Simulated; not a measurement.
A 97-atom cell of Si interstitial in 4H silicon carbide, charge +4, off equilibrium (a step of a relaxation). Computed with PBE, PAW (plane waves to 420 eV). 2×2×2 shifted k-points, no spin polarisation. The relaxation began from host sites, with small random moves. Other starts of this defect can end lower.

```
97
Lattice="9.282 0.000 0.000 0.000 10.718 0.000 0.000 0.000 10.129" Properties=species:S:1:pos:R:3 pbc="T T T"
Si    -0.018     0.008     5.093
Si     0.005     0.012    10.128
Si    -0.014     1.782     2.522
Si    -0.005     3.577     7.918
Si     1.532     0.891     7.590
Si     1.779     2.558     4.933
Si     1.594     2.649    10.197
Si     1.514     4.452     2.522
C      0.000     0.014     1.916
C      0.010    -0.015     6.970
C      0.004     1.894     4.503
C     -0.002     3.575     9.705
C      1.549     0.909     9.490
C      1.559     2.662     1.962
C      1.460     2.741     6.894
C      1.457     4.432     4.510
Si     0.008     5.678     4.955
Si     0.006     5.423    10.207
Si     0.003     7.233     2.469
Si     0.005     8.919     7.617
Si     1.569     6.237     7.598
Si     1.589     8.120     5.077
Si     1.558     8.056    10.109
Si     1.558     9.839     2.518
C     -0.004     5.401     1.973
C     -0.005     5.271     6.893
C     -0.005     7.342     4.377
C      0.002     8.945     9.509
C      1.539     6.245     9.501
C      1.566     8.058     1.878
C      1.541     8.022     6.962
C      1.544     9.886     4.427
Si     3.130    -0.067     5.072
Si     3.106    -0.015    10.098
Si     3.141     1.746     2.455
Si     3.102     3.599     7.592
Si     4.644     0.879     7.605
Si     4.636     2.691     5.078
Si     4.644     2.675    10.079
Si     4.642     4.468     2.514
C      3.104    -0.020     1.866
C      3.087     0.011     6.957
C      3.214     1.693     4.372
C      3.074     3.572     9.491
C      4.642     0.892     9.488
C      4.636     2.697     1.849
C      4.643     2.671     6.956
C      4.644     4.455     4.435
Si     3.105     5.371     5.086
Si     3.091     5.358    10.148
Si     3.092     7.146     2.525
Si     3.098     8.926     7.605
Si     4.644     6.276     7.635
Si     4.645     7.989     5.065
Si     4.643     8.031    10.136
Si     4.639     9.792     2.506
C      3.072     5.345     1.935
C      3.115     5.370     6.971
C      3.067     7.132     4.434
C      3.106     8.923     9.489
C      4.648     6.233     9.531
C      4.644     8.011     1.899
C      4.645     8.041     6.959
C      4.638     9.761     4.419
Si     6.140    -0.063     5.074
Si     6.179    -0.015    10.099
Si     6.130     1.745     2.454
Si     6.191     3.603     7.576
Si     7.768     0.875     7.608
Si     7.506     2.555     4.930
Si     7.689     2.655    10.200
Si     7.760     4.452     2.545
C      6.176    -0.019     1.867
C      6.205     0.015     6.957
C      6.070     1.702     4.369
C      6.212     3.566     9.481
C      7.738     0.911     9.498
C      7.712     2.670     1.964
C      7.822     2.720     6.881
C      7.826     4.441     4.528
Si     6.165     5.377     5.099
Si     6.204     5.349    10.145
Si     6.198     7.144     2.522
Si     6.191     8.929     7.605
Si     7.707     6.247     7.613
Si     7.694     8.120     5.079
Si     7.730     8.057    10.115
Si     7.722     9.839     2.510
C      6.210     5.343     1.932
C      6.184     5.370     6.980
C      6.221     7.130     4.433
C      6.184     8.924     9.490
C      7.753     6.246     9.505
C      7.721     8.059     1.878
C      7.752     8.027     6.960
C      7.726     9.884     4.422
Si     0.005     3.608     5.699
```

Q: Which atoms (counted from 1) feel the largest forces, and how much energy is released by the end of this relaxation?

A: 
```csv
atom,Fx,Fy,Fz,size (eV/Å)
C80,-0.67,0.15,-0.66,0.96
C16,0.64,0.28,-0.51,0.87
C15,0.61,-0.34,0.39,0.80
C26,0.08,0.56,0.56,0.79
C11,-0.11,-0.63,-0.46,0.79
C79,-0.50,-0.12,0.58,0.78
```
Relaxation lowers the energy by 0.29 eV.
